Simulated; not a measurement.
ZnCu2SnS4: pressure series

Start from ZnCu₂SnS₄ (space group I-4, No. 82; a = 5.374 Å, c = 10.755 Å).

Cell and atoms are relaxed at each pressure.

Method: Kohn–Sham DFT with the PBEsol functional, run with PAW and 420 eV plane waves, no SOC.

```tsv
pressure (GPa)	volume per atom (Å³/atom)
0	19.410
0.9	19.198
2.1	18.935
4.5	?
9	17.729
15	16.951
22.5	16.182
```

### Question
Fit the third-order Birch–Murnaghan form P(V) = (3B₀/2)[(V₀/V)^(7/3) − (V₀/V)^(5/3)]·[1 + (3/4)(B₀′ − 4)((V₀/V)^(2/3) − 1)] (squares taken in P) to the rows shown and predict the withheld row.

### Answer
Least squares on the printed values gives V₀ = 19.409 Å³/atom, B₀ = 80.2 GPa, B₀′ = 4.7; this predicts 18.465 Å³/atom, and the run gives 18.464 Å³/atom, in agreement.

Load acts through the strain it causes; cell and atoms are relaxed under it. No phonon test of stability was made. No other phases were tried under pressure. All final runs are without spin polarisation.
